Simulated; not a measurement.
The parent structure is AlN in the zinc blende structure (space group F-43m, No. 216; a = 4.3698 Å). Axes: x, y, z lie along the cube axes.

Structures relaxed with plane-wave PAW DFT at the r2SCAN level (unnamed code 500 eV), spin-orbit coupling left out.

Base:

Simulated powder pattern, Cu Kα, λ = 1.54184 Å (kinematic, ideal powder, no thermal factors, no anomalous dispersion; the 8 strongest lines at most, above 2 %, up to 2θ = 90°):

| 2θ (°) | I/Imax (%) | hkl |
|---|---|---|
| 35.59 | 100 | (111) |
| 41.32 | 11 | (200) |
| 59.87 | 49 | (220) |
| 71.62 | 33 | (311) |
| 75.34 | 3.5 | (222) |
| 89.77 | 7.3 | (400) |

Perturbation: biaxial strain +1.00 %, plane normal [001], relaxed out of plane (Cartesian); in-plane vectors clamped, the third vector and the atoms free.

### Question
How do the reflections move or split?

### Answer

Simulated powder pattern, Cu Kα, λ = 1.54184 Å (kinematic, ideal powder, no thermal factors, no anomalous dispersion; the 8 strongest lines at most, above 2 %, up to 2θ = 90°):

```
2θ (°)  d (Å)  I/Imax (%)    hkl
------  -----  ----------  -----
35.48   2.530         100  (111)
40.90   2.207         7.4  (200)
41.79   2.161         3.5  (020)
59.22   1.560          17  (202)
59.90   1.544          33  (220)
70.96   1.328          23  (311)
72.21   1.308          11  (131)
88.65   1.103         5.0  (400)
```

The indices in this table refer to the base's conventional cell with its cube axes relabelled: the second index, k, runs along the strain normal (z), and h and l lie in the strained plane. So (020) is the reflection from the planes normal to z, whose spacing has shrunk. One index is shown for lines that coincide. The space group is now I-4m2 (No. 119).

Stability against distortions was not tested. This is not the structure that AlN has at room temperature and ambient pressure.
